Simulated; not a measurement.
Consider a 16-atom cell of (Ga,In)P started in the zinc blende structure, site fractions Ga 0.625, In 0.375, short-range order -0.07 in the first shell of the mixed sites (0 is random, a negative value favours unlike neighbours), space group R3m at the end, an ordered arrangement that its symmetry holds. Its start:

```yaml
crystal:
  lattice:
    - [0.00000, 5.63950, 5.63950]
    - [5.64191, -0.00240, 5.64191]
    - [5.63950, 5.63950, 0.00000]
  atoms:
    - { symbol: Ga, position: [0.99504, 0.00373, 0.00062] }
    - { symbol: Ga, position: [0.99738, 0.00787, 0.49738] }
    - { symbol: In, position: [0.99892, 0.49580, 0.00637] }
    - { symbol: In, position: [0.99892, 0.49580, 0.49892] }
    - { symbol: Ga, position: [0.50062, 0.00373, 0.00062] }
    - { symbol: Ga, position: [0.50062, 0.00373, 0.49504] }
    - { symbol: Ga, position: [0.50334, 0.48999, 0.00334] }
    - { symbol: In, position: [0.50637, 0.49580, 0.49892] }
    - { symbol: P, position: [0.13165, 0.10579, 0.13091] }
    - { symbol: P, position: [0.13165, 0.10579, 0.63165] }
    - { symbol: P, position: [0.14024, 0.63924, 0.11026] }
    - { symbol: P, position: [0.11832, 0.64503, 0.61832] }
    - { symbol: P, position: [0.62552, 0.12343, 0.12552] }
    - { symbol: P, position: [0.63091, 0.10579, 0.63165] }
    - { symbol: P, position: [0.61026, 0.63924, 0.11026] }
    - { symbol: P, position: [0.61026, 0.63924, 0.64024] }
```

The mixing enthalpy is taken against the end members in the zinc blende type, relaxed in the same cell and mesh.

Values marked by level come from PBE (plane waves to 420 eV, PAW); HSE06 (plane waves to 420 eV, PAW). Geometries and values that name no level are of the first. No spin–orbit coupling; PBE gaps are too small against experiment. Its k-point mesh 4×4×4, Fermi–Dirac width 0.01 eV. HSE06 ran on meshes of its own (3×3×3); its edges and gaps are taken over the mesh and over extra points off it, mostly where PBE has its edges.

```csv
end member,weight,volume per atom (Å³),PBE gap (eV)
GaP,0.625,20.88,1.57
InP,0.375,26.46,0.44
```

### Question
Predict the alloy's volume, bond lengths, mixing enthalpy and gap.

### Answer
- volume per atom = 22.93 Å³
- Ga–P bonds = 2.421 Å on average, from 2.355 to 2.467 (20)
- In–P bonds = 2.530 Å on average, from 2.506 to 2.553 (12)
- mixing enthalpy per site of the mixed sublattice = 66 meV
- departure of the mean lattice parameter from Vegard's line = under 0.15 %, inside the noise of the relaxations
- PBE gap over the mesh and listed points off it = 0.70 eV
- HSE06 gap (3×3×3 mesh) = 1.52 eV
